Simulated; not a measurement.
SiO2 (C2/c, No. 15) was calculated with LDA (plane waves, PAW).

Run with plane-wave cutoff 500 eV, 8×8×6 k mesh (along the axes of the cell as run), gaussian smearing 0.02 eV, scalar-relativistic PAW data made under PBE.

Cell (relaxed at this level):

```
CELL_PARAMETERS angstrom
      3.54112    -6.16233     0.00932
      3.54112     6.16233     0.00932
     -3.46957     0.00000     6.15704
ATOMIC_POSITIONS crystal
  Si 0.54193 0.82342 0.07160
  Si 0.17658 0.45807 0.42840
  Si 0.45807 0.17658 0.92840
  Si 0.82342 0.54193 0.57160
  Si 0.69244 0.87712 0.54271
  Si 0.12288 0.30756 0.95729
  Si 0.30756 0.12288 0.45729
  Si 0.87712 0.69244 0.04271
  O  0.50000 0.00000 0.00000
  O  0.00000 0.50000 0.50000
  O  0.86305 0.13695 0.75000
  O  0.13695 0.86305 0.25000
  O  0.30061 0.54779 0.93404
  O  0.45221 0.69939 0.56596
  O  0.69939 0.45221 0.06596
  O  0.54779 0.30061 0.43404
  O  0.61408 0.90957 0.32708
  O  0.09043 0.38592 0.17292
  O  0.38592 0.09043 0.67292
  O  0.90957 0.61408 0.82708
  O  0.16413 0.24052 0.47415
  O  0.75948 0.83587 0.02585
  O  0.83587 0.75948 0.52585
  O  0.24052 0.16413 0.97415
```

Q: Give the computed band gap.

A: 
- band gap: 5.75 eV (on the SCF k mesh)

Note: the relaxation could not lower the start's symmetry, so the cell can be a saddle point above a distorted one.

Computed values are for the static lattice.
